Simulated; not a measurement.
DFT, PBE, plane waves, the program's default PAW files: fcc Al (Al32), 32 atoms. Basis and mesh were picked for this test and aren't claimed converged.

```yaml
cell: 8.10, 8.10, 8.10 Å; 90, 90, 90°
task: single point
k mesh: 8×8×8
hamiltonian.xc: pbe
kind_of_files: paw
scf.occupations.method: fermi_dirac
scf.occupations.width: 0.1 eV
output.forces: true
crystal.symmetry.detect: false
memory maximum (--max-ram): 200GiB
accuracy: medium (default)
basis.precision: auto (default)
basis.xc_grid: 2 (default)
scf.eigensolver.kind: auto (default)
scf.mixing.algorithm: auto (default)
scf.mixing.preconditioner: auto (default)
scf.convergence.dr2_threshold: 5.31441e-07 (default)
scf.lower_state_search: light (default)
k-points after symmetry: 260
bands_at_the_start: 80
electrons: 96
plane waves at Γ: 10395
cutoff (eV): 420
FFT grid: 60×60×60
symmetry_operations: 1
```

Machine: one whole node, AMD EPYC (Zen 5), 96 cores on 1 socket, no SMT, 12 L3 cache groups.

Run on 32 threads, it takes 13 s from launch to exit:

```bash
OMP_NUM_THREADS=32 DFT_TIMINGS=1 dft run --backend cpu --threads 32 --max-ram 200GiB --events-out run.ndjson --runs-dir run.runs --progress --plain run.yaml
```

From its output:

```
precision: basis.precision auto
Crystal: 32 atoms, lattice volume = 531.441 Å³
Basis set: ecut = 420 eV, 10395 PW (Γ), exchange–correlation on 120×120×120 points (8 copies of the dense FFT grid, shifted against one another)
Bands: 80, of which v1, the nominal top of the filled ones, is band 48 counted from 1 (47 counted from 0)
Symmetry: 1 space group operations
k-points: 260 of 512 (time reversal used)
Initial density: superposition of atomic densities (neutral atoms: chi_scale 0, normalization atom), corrected by the library's trained network
Initial wavefunctions: pseudopotential atomic-orbital guess
Eigensolver: davidson (32 slots)
Real-arithmetic eigensolve: used at k-points that are their own negatives
Memory: 12.95 GiB modelled of 181.82 GiB budget (scf loop, 7 %)
Memory: 5.12 GiB modelled of 181.82 GiB budget (cold-start seed, 3 %)
Memory: 5.86 GiB modelled of 181.82 GiB budget (energy derivatives, 3 %)
all-band conjugate gradients solve this SCF's bands
preconditioner: auto → Kerker
...
── phase timings ───────────────────────
phase                  total
diag                  9.760s
density               1.016s
complement_search     1.014s
forces                0.401s
potential             0.033s
mixing                0.020s
energy_assemble       0.014s
fermi                 0.010s
xc_out                0.008s
energy                0.004s
paw_out               0.002s
hubbard               0.000s
efg                   0.000s
work_function         0.000s
charged_cell          0.000s
Σ                    12.282s
```

Each time is the median wall time of two to five repeats, run one at a time on the otherwise empty machine; start-up is included. Processes are pinned to neighbouring cores unless said otherwise. Build: release build for x86-64 with AVX-512, one process with threads. Other compilers and libraries give other times. Scratch files lie in a memory file system.

### Question
Read the timing block: which change would cut the largest part, on the same cores and with the result kept within 1.0 meV/atom in energy?

### Answer
The largest part is band solves (diag), 77 % of the time from launch to exit. The iterations made 285991 applications of H to a band, on 260 k-points in 32 slots. One change that relieves it (others may too): going from crystal.symmetry.detect = false, kpoints.mp_grid.shift = not set to crystal.symmetry.detect = auto (default), kpoints.mp_grid.shift = [0.5, 0.5, 0.5], the fastest among the values tried that keep the result: 13 s to 1.6 s (8.1× as fast). The largest move is in band solves (diag): 9.8 s to 0.76 s. The band solves carry the change: the iterations make 285991 against 22029 applications of H to a band, at 0.034 against 0.035 ms of diag time each (k-points 260 to 20). What the program resolved moves too: eigensolver slots from 32 to 20. Applications of H to a band go from 291357 to 22617. These two results differ by: energy 0.75 meV/atom. Others tried: kpoints.mp_grid.shift = not set, crystal.symmetry.detect = auto (default) (2.6 s); kpoints.mp_grid.shift = not set, crystal.symmetry.detect = false, crystal.symmetry.time_reversal = false (25 s).

Keys are those of the program.
